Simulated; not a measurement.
Take OsSb2 (space group Pnnm, No. 58; a = 5.9546 Å, b = 6.6881 Å, c = 3.2045 Å) as the base.

It is then changed as follows: cell and atoms relaxed at a pressure of 1.5 GPa.

Levels (PAW): PBEsol (420 eV, spin-orbit coupling left out); PBEsol+SOC (420 eV, spin-orbit coupling included).

The geometry is relaxed with PBEsol.

PBEsol gap character: indirect, R → k = (0, 0, 0.267) in the run's primitive reciprocal basis
PBEsol pressure: 1.50 GPa
PBEsol band gap: 0.33 eV

### Question
How does going to PBEsol+SOC change the gap character, pressure and band gap?

### Answer
The gap character goes from indirect, R → k = (0, 0, 0.267) in the run's primitive reciprocal basis to indirect, Y–T (31 % along) → k = (0, 0, 0.267) in the run's primitive reciprocal basis; the pressure grows by 0.24 GPa (1.50 GPa → 1.74 GPa); the band gap rises by 0.09 eV, from 0.33 eV to 0.42 eV.

Single points use the geometry relaxed with PBEsol. The spin-orbit shifts are approximate. With Os and Sb present, leaving out spin-orbit coupling can change the band edges. Load acts through the strain it causes; cell and atoms are relaxed under it. Whether these cells are dynamically stable was not tested.
